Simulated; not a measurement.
**Pressure series in TaCo3**

Consider TaCo3 (space group R-3m, No. 166; a = 5.0929 Å, c = 18.5112 Å (hexagonal axes); non-magnetic).

Cell and atoms are relaxed at each pressure.

All numbers come from PBEsol (plane waves to 420 eV, PAW, scalar-relativistic without spin-orbit coupling).

```tsv
pressure (GPa)	volume per atom (Å³/atom)
-1	11.592
0	11.550
0.3	?
0.7	11.521
1.5	11.489
3	11.428
5	11.351
7.5	11.257
10	11.168
```

### Question
Fit the third-order Birch–Murnaghan form P(V) = (3B₀/2)[(V₀/V)^(7/3) − (V₀/V)^(5/3)]·[1 + (3/4)(B₀′ − 4)((V₀/V)^(2/3) − 1)] (squares taken in P) to the rows shown and predict the withheld row.

### Answer
Least squares on the printed values gives V₀ = 11.550 Å³/atom, B₀ = 277 GPa, B₀′ = 4.2; this predicts 11.538 Å³/atom, and the run gives 11.538 Å³/atom, in agreement.

Load acts through the strain it causes; cell and atoms are relaxed under it. Stability against distortions was not tested. Competing high-pressure phases were not computed. Seeded moments were not kept for the base. All final runs are without spin polarisation.

The program is a code for electronic structure.
